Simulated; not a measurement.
Input:

```yaml
crystal:
  lattice:
    - [0.00000, 3.03061, 3.03061]
    - [3.03061, 0.00000, 3.03061]
    - [3.03061, 3.03061, 0.00000]
  atoms:
    - { symbol: Hg, position: [0.00000, 0.00000, 0.00000] }
    - { symbol: Se, position: [0.75000, 0.75000, 0.75000] }
```

These are PBEsol, rigid bands (plane waves, PAW, scalar-relativistic) values and carry that method's errors. Condition of this run: hydrostatic pressure 2 GPa (the target of the relaxation), with the zinc-blende structure kept, though HgSe turns to the cinnabar form under pressure. How the cell was made: cell and atoms relaxed with PBEsol, then loaded as said.

Question: Is this a good metal at this level?

Answer: No. No gap is resolved, and few carriers conduct, as in a semimetal or a zero-gap semiconductor. N(E_F) = 0.0163 states/eV a cell at 300 K and the Drude plasma energy along the best axis is 0.23 eV, far under the several eV or more of a simple or noble metal. Both figures are rough, since a 12 × 12 × 12 k-mesh samples the band touching at Γ only coarsely.

Spin-orbit coupling is left out; it can open or close a small gap.
